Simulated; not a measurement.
Consider a (110) superlattice of 7 layers of GaSb and 7 of HgS (both in the zinc blende type), in-plane lattice that of GaSb; the cell holds Ga7Sb7Hg7S7 (HgS held in this type, which need not be the stable form); the substrate's cell, relaxed on its own mesh, departs from cubic by 0.3 %.

The numbers are results of PBE (plane waves to 420 eV, PAW), not measurements. No spin–orbit coupling; with elements this heavy it can move edges by tenths of an eV. Its k-point mesh 7×5×1, Fermi–Dirac width 0.01 eV.

Q: Predict its period and gap.

A: 
- period = 29.74 Å
- in-plane lattice vector = 4.400 Å
- strain of bulk HgS held on this lattice, in plane and along the normal = +3.84 and +3.49 %, then -3.20 %
- PBE gap of the superlattice over the mesh and listed points off it = under 0.05 eV
